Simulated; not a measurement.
The starting structures come from a database of crystals and need not be the phases stable at ambient conditions.

Input:

```
CELL_PARAMETERS angstrom
      3.65429     0.00000     0.00000
     -1.82714     3.16470     0.00000
      1.82714    -1.05490     2.98371
ATOMIC_POSITIONS crystal
  Be 0.00000 0.00000 0.00000
  Se 0.25000 0.75000 0.25000
```

Space group of this cell: F-43m, zinc blende. The cell is taken as given; by PBEsol its mean pressure is -1.7 GPa.

Level of theory: PBEsol (plane waves, PAW).

The current runs along the normal of the first two printed vectors; no spin-orbit coupling. Scaled by the factor s: the length along the current (ions clamped). Meshes 10×10×10 and 12×12 across the current in all rows.

```csv
s,mean pressure (GPa),slowest mid-gap decay constant κ (1/Å)
0.97,0.7,?
1.00,-1.7,0.184
1.03,-3.7,0.176
```

Problem. Take the slope of the slowest mid-gap decay constant κ against ln s from the two given rows, extrapolate to s = 0.97, and say what the run there gives.

Solution. Slope = (0.176 − 0.184) / ln 1.03 = -0.271 1/Å. The line gives 0.184 + (-0.271) × ln 0.97 = 0.192 1/Å. The run gives 0.194 1/Å, 0.002 1/Å over the line, 21 % of the predicted step.
